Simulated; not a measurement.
AlSb under load (space group R3m), PBEsol with spin-orbit coupling, rigid bands. Condition of this run: uniaxial stress along [111] of 1 GPa (compression positive) (the target of the relaxation). Band gap 0.86 eV, N_c = 4.61e19 cm⁻³ and N_v = 5.02e18 cm⁻³ at 300 K, direction-averaged conductivity masses of 0.359 mₑ (electrons) and 0.322 mₑ (holes). Take k_BT = 0.02585 eV.

**Question.** What built-in voltage has an abrupt junction with N_A = 1e17 and N_D = 1e17 cm⁻³, all dopants ionised?

**Answer.** V_bi = E_g/e − (k_BT/e) ln(N_c N_v/(N_A N_D)) = 0.86 − 0.02585 × 10.05 = 0.60 V, for the computed gap.

**Question.** Find the intrinsic carrier density and the intrinsic Fermi level.

**Answer.** n_i = √(N_c N_v) exp(−E_g/2k_BT) = 1.52e19 × exp(−16.63) = 9.1e11 cm⁻³. The level lies (k_BT/2) ln(N_v/N_c) = -29 meV from mid-gap (positive towards the conduction band). Each 0.1 eV added to the gap lowers n_i by a factor of 6.9.

**Question.** What thermal injection velocity √(2k_BT/πm) limits a ballistic channel?

**Answer.** 8.98e6 cm/s for electrons and 9.48e6 cm/s for holes, a ratio of √(m_h/m_e) = 0.947, for dilute carriers and the direction-averaged masses. The stress makes the masses anisotropic, strongly so for holes, so a real channel's velocities and their ratio depend on its direction.

Rigid bands with the computed gap; masses take one relaxation time for all states.
